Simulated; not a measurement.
Consider a 20-atom cell of (Ga,Sc)2O3 started in the corundum structure, site fractions Ga 0.500, Sc 0.500, short-range order 0.00 in the first shell of the mixed sites (0 is random, a negative value favours unlike neighbours), space group P1 at the end. Its start:

```xyz
20
Lattice="2.6060 -4.5182 -0.0008 2.6074 1.5077 4.6731 -5.2275 -3.0203 4.6819" Properties=species:S:1:pos:R:3 pbc="T T T"
Ga    -0.0522    -0.0390     2.0582
Sc     0.0342    -2.9829     6.6777
Sc    -2.6370    -1.5269     7.3147
Ga     0.0042    -3.0060     2.6686
Ga    -0.0128     0.0260     4.9800
Sc    -2.6135    -4.5319     5.0261
Ga    -2.5624    -1.4483     4.3235
Sc     2.5665    -1.5286     4.3660
O      0.9882    -4.4691     3.5214
O     -1.5404    -3.0717     8.1503
O     -1.0414    -1.4670     5.7413
O      1.5665    -3.0524     1.2623
O     -1.7266    -5.8868     3.5339
O      0.7011    -1.3763     3.4567
O     -0.8421    -1.6391     1.1789
O     -0.7452    -4.6765     5.8305
O     -1.7923    -3.0746     3.5023
O      3.3656    -3.2460     3.5464
O      1.8843    -2.8987     5.8552
O     -3.5062    -2.8839     5.8756
```

Levels used, each named beside its values: PBE (plane waves to 420 eV, PAW); HSE06 (plane waves to 420 eV, PAW). Geometries and values that name no level are of the first. Spin–orbit coupling is left out; PBE gaps are too small against experiment. Its k-point mesh 5×4×3, Fermi–Dirac width 0.01 eV. HSE06 ran on meshes of its own (3×3×2); its edges and gaps are taken over the mesh and over extra points off it, mostly where PBE has its edges.

**Question.** Predict the alloy's volume, bond lengths and gap.

**Answer.** 
* **volume per atom**: 11.01 Å³
* **O–Sc bonds**: 2.124 Å on average, from 2.015 to 2.253 (24)
* **Ga–O bonds**: 2.048 Å on average, from 1.939 to 2.181 (23; a distance cutoff leaves out one slightly longer bond, and each Ga still has six O neighbours)
* **PBE gap over the mesh and a search of the zone**: 3.40 eV
* **HSE06 gap (3×3×2 mesh)**: 5.10 eV
